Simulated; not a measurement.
**What Li vacancy, symmetric start does to Li**

Base system: a 12-atom supercell of Li in the bcc (W type) structure (space group Im-3m, No. 229; a = 3.435 Å) at its relaxed geometry.

The change: one Li atom is removed, atoms relaxed at fixed cell.

Computed with PBE, no spin-orbit coupling. Settings: 6×6×5 k-points, 0.05 eV Fermi–Dirac smearing.

- Energy gained by relaxation: 0.06 eV
- Largest displacement of a host atom from its site in the perfect cell: 0.25 Å
- Mean distance from the defect site to its nearest host atoms: 284 pm (base 297 pm)

Cost of the whole job for the changed cell (relaxation, final SCF and bands): roughly 2.2 core-minutes.

In so small a cell the defect repeats every few ångströms: this is an ordered compound, not a dilute defect. The defect started on the symmetric site and kept its symmetry, so it may sit on a saddle. The defect cell is not spin-polarised.
